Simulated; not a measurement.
## Unnamed-code run on TiSi2 (Fddd, 6 atoms in the cell): self-consistent single point

Computed with PBE, PAW files (plane waves; the unnamed code).

Input as run:

Unnamed-code input:
```yaml
crystal:
  lattice:
    - [0.00000000, 4.20892400, 4.35753600]
    - [2.44255700, 0.00000000, 4.35753600]
    - [2.44255700, 4.20892400, 0.00000000]
  atoms:
    - { symbol: Ti, position: [0.50000000, 0.50000000, 0.50000000] }
    - { symbol: Ti, position: [0.75000000, 0.75000000, 0.75000000] }
    - { symbol: Si, position: [0.83743000, 0.16257000, 0.83743000] }
    - { symbol: Si, position: [0.16257000, 0.83743000, 0.16257000] }
    - { symbol: Si, position: [0.41257000, 0.08743000, 0.41257000] }
    - { symbol: Si, position: [0.08743000, 0.41257000, 0.08743000] }
kpoints:
  mp_grid:
    grid: [7, 7, 7]
hamiltonian:
  xc: pbe
  pseudopotentials:
    paw: { folder: ./paw }
    kind: paw
scf:
  occupations:
    method: gaussian
    width: 0.0147 Ry
output:
  forces: true
  eigenvalues: true
  stress: true
```

Output (repeated stretches shortened):

```
WARN basis.ecutwfc = 420 eV, the default
WARN dft: RAYON_NUM_THREADS=1 ignored (pool sized by the plan → 1); use --threads N
Pseudopotentials: kind: paw
Pseudopotential: Ti, paw, valence charge 12
Pseudopotential: Si, paw, valence charge 4
Crystal: 6 atoms, lattice volume = 89.596 Å³
Basis set: ecut = 420 eV, 1753 PW (Γ), exchange–correlation on 90×72×72 points (8 copies of the dense FFT grid, shifted against one another)
Bands: 26, of which v1, the nominal top of the filled ones, is band 20 counted from 1 (19 counted from 0)
Symmetry: 8 space group operations
Space group: Fddd (ITA 70), of the structure as read, at distance tolerance 4.5e-5 Å
k-points: 64 of 343
Initial density: superposition of atomic densities (chi_scale 0.1, normalization cell, long waves kept (reshape's long-wave potential 0.00 eV rms))
Initial wavefunctions: pseudopotential atomic-orbital guess
Eigensolver: davidson
Functional: x = pbe(κ = 0.804, μ = 0.2195149727645171), c = pbe(β = 0.06672455060314922)
SCF iter   1: F=—  HF=-7546.407544 eV  |F-HF|=—  |Δ(HF+E_count)|=         —  Δρ=3.45e-2  dr2=1.89e0  ethr=3.10e-3  ⟨swp⟩=5.9  Hψ=7404  notcnv=0
all-band conjugate gradients solve this SCF's bands
preconditioner: auto → Kerker (q_TF=auto, 2.385 Å⁻¹)
SCF iter   2: F=—  HF=-7546.050939 eV  |F-HF|=—  |Δ(HF+E_count)|=   3.57e-1  Δρ=2.14e-2  dr2=6.35e-1  ethr=3.10e-3  ⟨swp⟩=1.3  Hψ=2208  notcnv=0  defer=1
SCF iter   3: F=—  HF=-7545.844741 eV  |F-HF|=—  |Δ(HF+E_count)|=   2.06e-1  Δρ=3.01e-3  dr2=8.78e-3  ethr=1.59e-3  ⟨swp⟩=2.1  Hψ=2702  notcnv=0  defer=1
SCF iter   4: F=—  HF=-7545.842537 eV  |F-HF|=—  |Δ(HF+E_count)|=   2.20e-3  Δρ=8.03e-4  dr2=4.84e-4  ethr=2.20e-5  ⟨swp⟩=2.2  Hψ=2491  notcnv=0  defer=5
SCF iter   5: F=—  HF=-7545.842502 eV  |F-HF|=—  |Δ(HF+E_count)|=   3.49e-5  Δρ=1.75e-4  dr2=2.37e-5  ethr=1.21e-6  ⟨swp⟩=2.2  Hψ=2176  notcnv=0  defer=6
SCF iter   6: F=—  HF=-7545.842502 eV  |F-HF|=—  |Δ(HF+E_count)|=   1.67e-7  Δρ=3.20e-5  dr2=7.85e-7  ethr=5.93e-8  ⟨swp⟩=2.6  Hψ=2311  notcnv=0  defer=46
SCF iter   7: F=-7545.842502 eV  HF=-7545.842502 eV  |F-HF|=1.29e-8  |Δ(HF+E_count)|=   7.94e-8  Δρ=5.85e-6  dr2=2.52e-8  ethr=2.50e-10  ⟨swp⟩=8.7  Hψ=7349  notcnv=0
SCF 1 converged in 7 iterations: F = -7545.842502 eV  dr2 = 2.52e-8
SCF converged after 7 iterations
Free energy (F): -7545.842502 eV
Harris-Foulkes:  -7545.842502 eV  (|F-HF|=1.29e-8)
Internal energy: -7545.788911 eV  (E = F + TS)
E sigma→0 (E₀):  -7545.815707 eV
Entropy (-TS):   -0.053591 eV (-8.932 meV/atom)
Fermi energy:    11.665402 eV
--- Per-component energies (eV) ---
  E_band       = -252.632940
  E_kinetic    = 726.444944
  E_local      = -2203.135018  (includes V_loc(G=0)·N_el)
  E_nonlocal   = 209.286188
  E_hartree    = 926.606044
  E_xc         = -461.605485
  E_vxc        = -486.829615  (∫ρ·V_xc dr)
  E_paw        = -4128.916497  (= ΣΔE_a)
  E_vpaw       = -351.615507  (= ΣTr[D̂ρ^β])
  E_aug_tail   = -0.000015  (compensation charges beyond the density's cutoff)
  E_ewald      = -2614.469072
  E_smearing   = -0.053591  (= −TS)
  E_closure    = -0.000000  (closes the sum)
  Σ components = -7545.842502   (vs F -7545.842502, Δ=0.00e0)
--- Forces (eV/Å), atoms counted from 1 ---
  atom   1  Ti     0.00000000    -0.00000000     0.00000000
  atom   2  Ti    -0.00000000     0.00000000    -0.00000000
  atom   3  Si     0.00000000     0.01586407     0.00000000
  atom   4  Si     0.00000000    -0.01586407    -0.00000000
  atom   5  Si     0.00000000    -0.01586407    -0.00000000
  atom   6  Si    -0.00000000     0.01586407     0.00000000
  max |Σ_I F_I| component: 0.00e0 eV/Å
--- Stress (GPa, compression-positive) ---
       -6.325098      -0.000000       0.000000
       -0.000000      -6.251552       0.000000
        0.000000       0.000000      -7.308847
  P = ⅓ Tr σ = -6.6285 GPa (-66.285 kbar)
  The stress holds the Pulay correction. Without it, at fixed plane waves, as pw.x and ABINIT print it: P = -6.6533 GPa
--- Band table (eV; the first three rows and the last of 64) ---
  k-point 0: bands = ["-44.7839", "-44.7630", "-21.1419", "-21.1286", "-21.0588", "-21.0536", "-21.0467", "-21.0299", "-0.5198", "5.0887", "5.8788", "6.5343", "6.8987", "7.8764", "8.0933", "9.2102", "9.5104", "9.6211", "9.9178", "10.3560", [...]
  k-point 1: bands = ["-44.7831", "-44.7637", "-21.1413", "-21.1278", "-21.0662", "-21.0493", "-21.0467", "-21.0301", "-0.3182", "4.8376", "5.1967", "6.3096", "7.1959", "7.8884", "8.4234", "9.0049", "9.5588", "9.6614", "10.4380", "10.5428", [...]
  k-point 2: bands = ["-44.7810", "-44.7657", "-21.1422", "-21.1227", "-21.0795", "-21.0462", "-21.0447", "-21.0306", "0.2615", "3.9664", "4.4283", "6.0780", "7.0125", "7.6603", "8.7011", "9.1673", "9.9466", "10.4067", "10.6215", "10.9560", [...]
  k-point 63: bands = ["-44.7739", "-44.7729", "-21.1204", "-21.1179", "-21.0822", "-21.0771", "-21.0365", "-21.0334", "1.4284", "1.4610", "5.2630", "6.1715", "7.2446", "8.4470", "8.7240", "9.1850", "10.0566", "10.2407", "10.7125", "10.7610", [...]
```

The run converged in 7 iterations.

The starting cell comes from a database of computed structures (which also holds hypothetical and non-ambient phases and stackings), without a prior relaxation at this level. Its lattice was rescaled by a random factor within 2.5 % of one. Spin polarisation is off. With a pressure of about -7 GPa the cell is away from its equilibrium volume at this level. The unnamed code's pressure includes its estimate of the finite-basis (Pulay) stress.
